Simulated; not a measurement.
A zone-centre phonon calculation of BeO (P6_3mc, 4 atoms in the cell) with the program.

Method: PBE, PAW files (plane waves).

```
BeO
1.0
    2.71718     0.00000     0.00000
   -1.35859     2.35315     0.00000
    0.00000     0.00000     4.41322
Be O
2 2
Direct
  0.33333   0.66667   0.00016
  0.66667   0.33333   0.50016
  0.33333   0.66667   0.37734
  0.66667   0.33333   0.87734
```

Reference input (self-consistent single point, DFT, PBE, plane waves, PAW files): kpoints.mp_grid.grid = 9 9 5; hamiltonian.xc = pbe; hamiltonian.pseudopotentials = {kind: paw} (the program's default PAW files); scf.occupations.method = fixed. This run's input differs from it in these lines:

```diff
@@ -18,6 +18,6 @@
   occupations: { method: fixed }
-output:
-  forces: true
-  eigenvalues: true
-  stress: true
+phonons:
+  method: dfpt
+  dielectric: true
+  rigid_motions: translations
```

The program printed (abridged):

```
SCF iter   1: F=—  HF=-1327.394668 eV  |F-HF|=—  |Δ(HF+E_count)|=         —  Δρ=1.23e-1  dr2=3.88e0  ethr=3.10e-3  ⟨swp⟩=5.8  Hψ=7876  notcnv=0  defer=226
all-band conjugate gradients solve this SCF's bands
preconditioner: auto → none
SCF iter   2: F=—  HF=-1326.513625 eV  |F-HF|=—  |Δ(HF+E_count)|=   8.81e-1  Δρ=6.37e-2  dr2=5.20e-1  ethr=3.10e-3  ⟨swp⟩=2.3  Hψ=3707  notcnv=0  defer=71
SCF iter   3: F=—  HF=-1326.402151 eV  |F-HF|=—  |Δ(HF+E_count)|=   1.11e-1  Δρ=1.97e-2  dr2=6.79e-2  ethr=3.10e-3  ⟨swp⟩=2.2  Hψ=2424  notcnv=0  defer=224
   [... lines left out ...]
SCF iter   5: F=—  HF=-1326.417963 eV  |F-HF|=—  |Δ(HF+E_count)|=   7.24e-4  Δρ=2.78e-4  dr2=9.45e-6  ethr=7.24e-6  ⟨swp⟩=2.3  Hψ=2372  notcnv=0  defer=230
SCF iter   6: F=—  HF=-1326.417980 eV  |F-HF|=—  |Δ(HF+E_count)|=   1.65e-5  Δρ=8.20e-6  dr2=8.04e-9  ethr=5.91e-8  ⟨swp⟩=2.1  Hψ=2222  notcnv=0  defer=13
SCF iter   7: F=—  HF=-1326.417980 eV  |F-HF|=—  |Δ(HF+E_count)|=   8.32e-8  Δρ=9.92e-7  dr2=1.18e-10  ethr=5.02e-11  ⟨swp⟩=2.0  Hψ=2255  notcnv=0
SCF iter   8: F=-1326.417980 eV  HF=-1326.417980 eV  |F-HF|=0.00e0  |Δ(HF+E_count)|=  3.11e-10  Δρ=1.27e-7  dr2=2.50e-12  ethr=1.00e-12  ⟨swp⟩=6.8  Hψ=7659  notcnv=0
SCF 1 converged in 8 iterations: F = -1326.417980 eV  dr2 = 2.50e-12
DFPT response loops at Γ: preconditioner auto → none (the input reference at scf.mixing.eps_inf says where Resta's filter doesn't serve); β = 0.50 …
── the response to a field inside a basis, on 10×10×6 k-points: an SCF that follows is theirs, and a resumed run solves both again ──
Crystal: 4 atoms, lattice volume = 28.218 Å³
Bands: 9, of which v1, the nominal top of the filled ones, is band 8 counted from 1 (7 counted from 0)
k-points: 90 of 600 (irreducible under 4 space group operations, time reversal used)
Initial density: handed on by an earlier stage of this run
Initial wavefunctions: pseudopotential atomic-orbital guess (no wavefunctions were taken with the density)
Eigensolver: Dense (90 Hₖ)
   [... lines left out ...]
Free energy (F): -1326.417980 eV
Fermi energy:    5.638816 eV
   [... lines left out ...]
        857.93      1             0.0000
       1058.73      1            25.9455
  optical modes at Γ + LO–TO along q̂ = [0.0000, 0.0000, 1.0000]:
      ω (cm⁻¹)  modes    IR ((D/Å)²/amu)
        326.86      2             0.0000
        655.07      2             0.0000
        692.21      1             0.0000
        695.94      2            51.8909
        857.93      1             0.0000
       1051.60      1            27.7364
```

The ground state converged in 8 iterations; with the second self-consistent calculation, for the response to a field, the run took 12 in all.

Summary of the result:
| Item | Value |
|---|---|
| Free energy E − TS (on the zero of these files) | -1326.4180 eV |
| Top of the valence band (on the code's own zero) | 5.64 eV |
| Gap on the k-point mesh | 7.40 eV |
| Zone-centre frequencies (cm⁻¹; negative means imaginary) | 0, 0, 0, 327, 327, 655, 655, 662, 692, 696, 696, 858 |
| ε∞ at this k-point mesh, which may be far from converged in small-gap cells (xx, yy, zz) | 3.08, 3.08, 3.14 |
| Born charges at this mesh (mean of the diagonal, e) | Be 1.82, Be 1.82, O -1.82, O -1.82 |

The starting cell comes from a database of computed structures (which also holds hypothetical and non-ambient phases and stackings), without a prior relaxation at this level. Its lattice was rescaled by a random factor within 2.5 % of one. The frequencies listed for the zone centre hold no LO-TO term.

Keys are those of the program.
